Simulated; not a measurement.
Consider BeS in the zinc blende structure (space group F-43m, No. 216; a = 4.876 Å). Axes: x, y, z lie along the cube axes.

Computed with Kohn–Sham DFT with the PBE functional, run with PAW and 420 eV plane waves, no SOC.

Strains are applied to the cell and any free atomic positions relax.

One change was made to it. Results:

```tsv
quantity	base	after
shortest interatomic distance	2.111 Å	2.129 Å
electron mass	0.84 mₑ along k, 0.29 mₑ across (at X)	0.83 mₑ along k, 0.30 mₑ across (at X)
```

Name the change that was made.
A) uniaxial strain ε_zz = +2.50 %
B) uniaxial strain ε_zz = −1.50 %
C) uniaxial strain ε_zz = +0.50 %

A, uniaxial strain ε_zz = +2.50 %. For comparison, the electron mass in the other runs: uniaxial strain ε_zz = −1.50 % gives 0.81 mₑ along k, 0.29 mₑ across (at X); uniaxial strain ε_zz = +0.50 % gives 0.84 mₑ along k, 0.29 mₑ across (at X).

The levels and masses belong to the bands next to the band gap. Masses are band curvatures over ±0.01 Å⁻¹ around the edge. Along k means along the line from Γ to the band edge. No phonon test of stability was made.
